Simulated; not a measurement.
The starting structures come from a database of crystals and need not be the phases stable at ambient conditions.

 Where the default PAW files enter, the runs use the earlier of the program's two default sets.

```
Si
1.0
    3.83132     0.00000     0.00000
    0.00000     6.33262     0.00000
    1.91566     0.00000     3.31802
Si
4
Direct
  0.33333   0.93699   0.33333
  0.66667   0.06301   0.66667
  0.66667   0.43699   0.66667
  0.33333   0.56301   0.33333
```

Space group of this cell: P6_3/mmc. The cell is taken as given.

All values below come from r2SCAN (plane waves, PAW).

The current runs along the normal of the first two printed vectors; no spin-orbit coupling. Scaled by the factor s: both lengths across the current (ions clamped). Meshes 10×6×10 and 8×6 across the current in all rows.

| s | mean pressure (GPa) | slowest mid-gap decay constant κ (1/Å) |
|---|---|---|
| 0.98 | 4.5 | 0.079 |
| 1.00 | 0.2 | 0.096 |
| 1.02 | -3.4 | ? |

Take the slope of the slowest mid-gap decay constant κ against ln s from the two given rows, extrapolate to s = 1.02, and say what the run there gives.

Slope = (0.079 − 0.096) / ln 0.98 = 0.841 1/Å. The line gives 0.096 + (0.841) × ln 1.02 = 0.113 1/Å. The run gives 0.093 1/Å, 0.020 1/Å under the line, 118 % of the predicted step.
